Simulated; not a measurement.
Consider the following.

```yaml
crystal:
  lattice:
    - [2.06255, 1.19081, 10.69686]
    - [-2.06255, 1.19081, 10.69686]
    - [0.00000, -2.38162, 10.69686]
  atoms:
    - { symbol: Se, position: [0.05744, 0.05744, 0.05744] }
    - { symbol: Bi, position: [0.77278, 0.77278, 0.77278] }
    - { symbol: Se, position: [0.50000, 0.50000, 0.50000] }
    - { symbol: Bi, position: [0.22722, 0.22722, 0.22722] }
    - { symbol: Se, position: [0.94256, 0.94256, 0.94256] }
```

This is Bi2Se3 in a hypothetical stacking, not the natural one: the five-atom layers are shifted so that Se lies directly over Se across the van der Waals gap. No spin polarisation.

Calculations: DFT with r2SCAN+rVV10, PAW potentials and a 500 eV plane-wave cutoff, spin-orbit coupling left out. Γ-centred 9×9×9 mesh, Fermi–Dirac width 0.05 eV.

Question: Predict the gap character and band gap.

Answer: The gap character (in this cell's own zone, which can be folded) is indirect, k = (1/3, 1/3, -0.444) in the run's primitive reciprocal basis → Γ and the band gap is 0.93 eV.

Spin-orbit coupling is missing from the scalar runs, and it is large for Bi. No symmetry-breaking start was tried, so stability is untested.
